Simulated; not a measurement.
N on the 1x1 (0001) surface of TiB2 (cut with top plane 2 B), one in a 2x2 cell, energies for each (31.9 Å²). Energies are against ½ N2(g), without zero-point or thermal terms; each row is named by its start. The top B plane is a honeycomb: "over Ti at depth 1.5 Å" is the centre of a B six-ring, with Ti 1.5 Å below the plane, where symmetry holds N; "hollow B" is off that centre, among three neighbouring B atoms of a ring. At "top B", symmetry also holds N, straight above a B atom, so that site needn't be a minimum.

Calculation: PBE (plane waves to 420 eV, PAW).

**Question.** Which site binds most strongly?
A) over Ti at depth 1.5 Å
B) top B
C) hollow B

**Answer.** C, hollow B. Adsorption energies: hollow B 0.26 eV; top B 0.85 eV; over Ti at depth 1.5 Å 2.00 eV.
